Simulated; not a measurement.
# SrTe (rock salt type) under epitaxial strain on (001)

In-plane vectors held, the normal and the atoms relaxed at PBE; strains carry about 0.1 % of mesh error. Materials are held in the type named, stable or not.

Values marked by level come from PBE (plane waves to 420 eV, PAW); r2SCAN (plane waves to 500 eV, PAW); PBE with spin-orbit coupling (plane waves to 420 eV, PAW); HSE06 (plane waves to 420 eV, PAW); HSE06 with spin-orbit coupling (plane waves to 420 eV, PAW). Geometries and values that name no level are of the first. Values not marked SOC have no spin–orbit coupling. HSE06 ran on meshes of its own (5×5×3, 4×4×3); its edges and gaps are taken over the mesh and over extra points off it, mostly where PBE has its edges.

| in-plane lattice of | strain a1 (%) | strain a2 (%) | strain along the normal (%) | PBE gap (eV) | HSE06 gap (eV) | HSE06+SOC gap (eV) |
|---|---|---|---|---|---|---|
| PbTe -3 % | -5.17 | -5.17 | +1.54 | ___ | 2.22 | 1.90 |
| BaS | -4.34 | -4.34 | +1.26 | 1.55 | 2.27 | – |
| PbTe -1 % | -3.22 | -3.22 | ___ | 1.62 | 2.34 | 2.03 |
| NaI | -2.83 | -2.83 | +0.80 | 1.64 | 2.36 | – |
| PbTe | -2.24 | -2.24 | +0.62 | 1.67 | 2.39 | 2.09 |
| SrTe -2 % | -2.00 | -2.00 | +0.56 | 1.69 | 2.41 | 2.10 |
| PbTe +1 % | -1.26 | -1.26 | +0.34 | 1.72 | 2.45 | 2.14 |
| PbTe +2 % | -0.29 | -0.29 | +0.05 | 1.77 | 2.49 | 2.19 |
| SrTe +3 % | +3.00 | +3.00 | -0.91 | 1.88 | 2.61 | 2.32 |

### Question
Complete the blanks.

### Answer

- PbTe -1 %, strain along the normal (%): +0.90
- PbTe -3 %, PBE gap (eV): 1.50
